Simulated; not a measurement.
Base system: ZnS in the wurtzite structure (space group P6_3mc, No. 186; a = 3.845 Å, c = 6.306 Å). Axes: x lies along a and z along c of the hexagonal cell.

Method: PBE, PAW, 420 eV (no spin-orbit coupling), earlier PAW set.

It is then changed as follows: uniaxial strain ε_xx = +4.01 %, all other strain components held at zero; the atoms relax in the strained cell.

**Question.** Predict the stress tensor and what it implies for the stiffness.

**Answer.** Stress of the strained cell less that of the base (GPa, compression positive):
```
  -4.22    0.00    0.00
   0.00   -1.83    0.00
   0.00    0.00   -1.39
```

Then −Δσ_ii/ε with ε = 0.0401 gives secant stiffness values (nonlinear terms included at this strain): C11 ≈ 105 GPa, C12 ≈ 46 GPa and C13 ≈ 35 GPa.

As a check, the harmonic strain energy −½ V₀ Δσ:ε is 11 meV/atom; the computed energy rise is 11 meV/atom.

Stability against distortions was not tested.
